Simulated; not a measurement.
```yaml
crystal:
  lattice:
    - [4.25727, 0.00000, 0.00000]
    - [-2.12864, 3.68691, 0.00000]
    - [0.00000, 0.00000, 48.11167]
  atoms:
    - { symbol: Mg, position: [0.00000, 0.00000, 0.00003] }
    - { symbol: Se, position: [0.00000, 0.00000, 0.05402] }
    - { symbol: Mg, position: [0.33333, 0.66667, 0.07134] }
    - { symbol: Se, position: [0.33333, 0.66667, 0.12535] }
    - { symbol: Mg, position: [0.00000, 0.00000, 0.14266] }
    - { symbol: Se, position: [0.00000, 0.00000, 0.19668] }
    - { symbol: Mg, position: [0.33333, 0.66667, 0.21401] }
    - { symbol: Se, position: [0.33333, 0.66667, 0.26803] }
    - { symbol: Mg, position: [0.00000, 0.00000, 0.28536] }
    - { symbol: Se, position: [0.00000, 0.00000, 0.33936] }
    - { symbol: Mg, position: [0.33333, 0.66667, 0.35664] }
    - { symbol: Se, position: [0.33333, 0.66667, 0.41076] }
    - { symbol: Mg, position: [0.66667, 0.33333, 0.42833] }
    - { symbol: Se, position: [0.66667, 0.33333, 0.48242] }
    - { symbol: Mg, position: [0.00000, 0.00000, 0.50003] }
    - { symbol: Se, position: [0.00000, 0.00000, 0.55402] }
    - { symbol: Mg, position: [0.66667, 0.33333, 0.57134] }
    - { symbol: Se, position: [0.66667, 0.33333, 0.62535] }
    - { symbol: Mg, position: [0.00000, 0.00000, 0.64266] }
    - { symbol: Se, position: [0.00000, 0.00000, 0.69668] }
    - { symbol: Mg, position: [0.66667, 0.33333, 0.71401] }
    - { symbol: Se, position: [0.66667, 0.33333, 0.76803] }
    - { symbol: Mg, position: [0.00000, 0.00000, 0.78536] }
    - { symbol: Se, position: [0.00000, 0.00000, 0.83936] }
    - { symbol: Mg, position: [0.66667, 0.33333, 0.85664] }
    - { symbol: Se, position: [0.66667, 0.33333, 0.91076] }
    - { symbol: Mg, position: [0.33333, 0.66667, 0.92833] }
    - { symbol: Se, position: [0.33333, 0.66667, 0.98242] }
```

Computed with PBE (plane waves to 420 eV, PAW). Scalar-relativistic, without spin–orbit coupling; PBE gaps are too small against experiment. Its k-point mesh 9×9×1, Fermi–Dirac width 0.01 eV.

This stack holds a planar fault. Which, and at what energy?

2 × I2 fault in 2H of MgSe (in a parent form that need not be the stable one), layers hhhhhcchhhhhcc; about 23 mJ/m² each.
